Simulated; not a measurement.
TiN (rock salt; ideal stoichiometry), crystal, 64 atoms, at several temperatures near zero pressure, 5.0 to 7.5 ps sampled at each; residual pressures blur the volumes. The numbers are results of PBE (plane waves, PAW), not measurements. The rows are independent simulations of a few picoseconds. k-points: one point, (1/4, 1/4, 1/4); no spin polarisation or spin-orbit coupling. On one frame of each DFT run, denser k-meshes moved the pressure by -0.20 to -0.05 GPa and the forces by up to 0.12 eV/Å rms. Nuclei are classical. Block errors of the runs reach ±4 K and ±0.13 GPa; they miss slow fluctuations and the cell's size. Left out after checks: 950 K (unconverged k-sampling). Runs that failed, or whose walks weren't shown free of jumps between electronic states, aren't listed. In preparation the cell's shape was held. Volumes are brought to zero pressure with the measured room-temperature bulk modulus (too stiff for the hot rows), 288 GPa (as listed in V. Krasnenko, M.G. Brik, Solid State Sciences (2013), arXiv:1306.3139, Table 2).

```json
[
 {"T (K)": "304", "P (GPa)": "-0.05", "V at zero pressure (Å³/atom)": "9.69", "first peak of g(N-Ti) (Å)": "2.13", "its height": "11.1"},
 {"T (K)": "1573", "P (GPa)": "-0.25", "V at zero pressure (Å³/atom)": "?", "first peak of g(N-Ti) (Å)": "2.12", "its height": "?"},
 {"T (K)": "2390", "P (GPa)": "-0.92", "V at zero pressure (Å³/atom)": "10.41", "first peak of g(N-Ti) (Å)": "2.12", "its height": "4.3"}
]
```

Q: Fit V, 1/h² linearly in T on the other rows and predict the withheld entries (an interpolation); show the fit.

A: 
- Volume per atom (Å³), at zero pressure: the line through the two other rows gives V = 9.585 + 0.000345 × T, so 10.13 at T = 1573. The run gave 10.09, 0.04 below the line (5 % of the span of this column). The slope means a mean volume expansion coefficient of about 3.4 × 10⁻⁵ per K. The pressure corrections span 0.03 Å³, against a rise of 0.72 Å³ over the table.
- Height h of the first peak: the line through the two other rows gives 1/h² = 0.001417 + 2.20e-5 × T, so 5.3 at T = 1573. The run gave 5.5, 0.2 above the line (3 % of the span of this column). The peak's width squared grows about as T for classical harmonic bonds, and its height falls as one over the width; the bins of 0.04 Å flatten the sharpest peaks a little.
